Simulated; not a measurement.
Functionals compared on the (11-20) surface of hexagonal (lonsdaleite) Si in its 1x1 cell, outermost plane spacing 1.93 Å in the ideal cut, in the program (plane waves, PAW). The structure was relaxed with PBE; the other rows are single points on it, each with its references at the same level. Cutoff 420 eV (500 eV for r2SCAN). HSE06 used the coarser mesh 3x3x1.

Model: 28-atom slab, 11.6 Å thick at the start, 4x4x1 mesh, Fermi-Dirac 0.025 eV, dipole correction, all atoms relaxed; symmetry of the start imposed; no spin, no spin-orbit, no U. These notes are the PBE run's.

A dash marks a value that is undefined for that row or was read on another mesh.

```json
[
 {"functional": "PBE", "surface energy (J/m²)": "1.39", "gap of the slab on its k-mesh (eV)": "0.32", "highest filled level below the top vacuum level (eV)": "4.90", "rough cost of the single point": "–"},
 {"functional": "LDA", "surface energy (J/m²)": "1.51", "gap of the slab on its k-mesh (eV)": "0.28", "highest filled level below the top vacuum level (eV)": "5.07", "rough cost of the single point": "around 28 core-seconds (rough)"},
 {"functional": "PBEsol", "surface energy (J/m²)": "1.47", "gap of the slab on its k-mesh (eV)": "0.29", "highest filled level below the top vacuum level (eV)": "4.93", "rough cost of the single point": "around 28 core-seconds (rough)"},
 {"functional": "RPBE", "surface energy (J/m²)": "?", "gap of the slab on its k-mesh (eV)": "?", "highest filled level below the top vacuum level (eV)": "?", "rough cost of the single point": "roughly 29 core-seconds"},
 {"functional": "r2SCAN", "surface energy (J/m²)": "1.52", "gap of the slab on its k-mesh (eV)": "0.41", "highest filled level below the top vacuum level (eV)": "5.05", "rough cost of the single point": "very roughly 60 core-seconds"},
 {"functional": "HSE06", "surface energy (J/m²)": "1.56", "gap of the slab on its k-mesh (eV)": "–", "highest filled level below the top vacuum level (eV)": "–", "rough cost of the single point": "roughly 6 core-minutes"}
]
```

Problem. Some entries are withheld; supply them.

Solution. 
- RPBE, surface energy (J/m²): 1.31
- RPBE, gap of the slab on its k-mesh (eV): 0.34
- RPBE, highest filled level below the top vacuum level (eV): 4.83

The program is a first-principles code.
